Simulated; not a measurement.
Consider a 20-atom cell of (Sr,Ba)ZrO3 started in the perovskite structure, site fractions Sr 0.750, Ba 0.250, short-range order -0.33 among the nearest mixed sites of the first mixed sublattice (0 is random, a negative value favours unlike neighbours), space group P1 at the end. Its start:

```xyz
20
Lattice="4.1883 4.1833 -0.0028 -4.1854 4.1803 0.0008 -0.0036 -0.0021 8.3799" Properties=species:S:1:pos:R:3 pbc="T T T"
Sr    -0.0579    -0.0661     0.0427
Ba    -0.0300     0.0021     4.2010
Sr    -0.1155     4.1476     0.0451
Sr    -0.1031     4.0995     4.2596
Zr     2.0640     2.0967     2.0753
Zr     2.0680     2.1039     6.3044
Zr    -2.1234     2.0882     2.0762
Zr    -2.1262     2.0868     6.3088
O      2.3599     1.9057    -0.0160
O      1.8313     2.3650     4.1704
O     -2.2925     2.4172    -0.0124
O     -1.8833     2.0000     4.1751
O     -1.7549     4.2048     2.2736
O     -2.3195     4.2070     6.0948
O      1.7936     4.2040     1.8061
O      2.4186     4.2079     6.5200
O     -0.0125     1.7969     1.8007
O      0.0008     2.4153     6.4945
O     -0.0107     6.5875     2.1982
O      0.0032     5.9812     6.0482
```

Method: PBE (plane waves to 420 eV, PAW). Spin–orbit coupling is left out; PBE gaps are too small against experiment. Its k-point mesh 4×4×3, Fermi–Dirac width 0.01 eV.

Problem. Predict the alloy's volume, bond lengths and gap.

Solution. 
```
Property                                                                                                                                                                                                                              Value
---------------------------------------------------------  --------------------------------------------------------------------------------------------------------------------------------------------------------------------------------
volume per atom                                                                                                                                                                                                                    14.41 Å³
Sr–Zr bonds (within 1.22 times the sum of covalent radii)                                                                                                                                      3.600 Å on average, from 3.540 to 3.672 (24)
O–Sr bonds (within 1.22 times the sum of covalent radii)                                                                                                                                       2.789 Å on average, from 2.549 to 3.180 (24)
O–Zr bonds (within 1.22 times the sum of covalent radii)                                                                                                                                       2.113 Å on average, from 2.091 to 2.135 (24)
Ba–O bonds (within 1.22 times the sum of covalent radii)                                                                                                                                       2.978 Å on average, from 2.624 to 3.392 (12)
check of the structure type                                not passed: over a tenth of the atoms count other neighbours than the ideal type within 1.2 times their shortest bond (scaled by covalent radii), so no mixing enthalpy is given
PBE gap over the mesh and listed points off it                                                                                                                                                                                      3.52 eV
```
